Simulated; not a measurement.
Effect of uniaxial stress, 2 GPa tension along z on AlP

Start from AlP in the zinc blende structure (space group F-43m, No. 216; a = 5.4786 Å). Axes: x, y, z lie along the cube axes.

One thing is altered: uniaxial stress, 2 GPa tension along z; all other stress components relax to zero.

All numbers come from r2SCAN (PAW; 500 eV plane waves; without spin-orbit coupling). k-mesh 10×10×10 (Γ-centred); smearing 0.05 eV (Fermi–Dirac).

The volume per atom goes up by 0.146 Å³ to 20.70 Å³ and the space group changes from F-43m (No. 216) to I-4m2 (No. 119). The shortest interatomic distance grows by 0.006 Å (2.372 Å → 2.378 Å) and the energy increases by 2.6 meV/atom. The band gap decreases by 0.08 eV to 1.85 eV and the gap character comes out as indirect, Γ → X. The smallest direct gap decreases by 0.12 eV to 3.79 eV and the electron mass remains 0.76 mₑ along k, 0.25 mₑ across (at X). The valence-band top at Γ (three highest levels, from the VBM) changes from 0.00, 0.00, 0.00 eV to 0.00, 0.00, -0.14 eV and the valley order (the lowest conduction-band minima on the path, energy above the VBM, named in the base's zone) becomes X along [010] 1.85 eV; X along [001] 1.99 eV; L along [111] 3.18 eV (base: X along ⟨100⟩ 1.93 eV; L along ⟨111⟩ 3.28 eV). The strain response (xx, yy, zz) amounts to (−0.66, −0.66, +2.05) % and the secant Young's modulus along z is 97 GPa. The mean lateral Poisson ratio is 0.32.

Masses are band curvatures over ±0.01 Å⁻¹ around the edge. Along k means along the line from Γ to the band edge. Stability under load was not tested beyond the relaxation. Labels are those of the standard path for the cell's own space group.
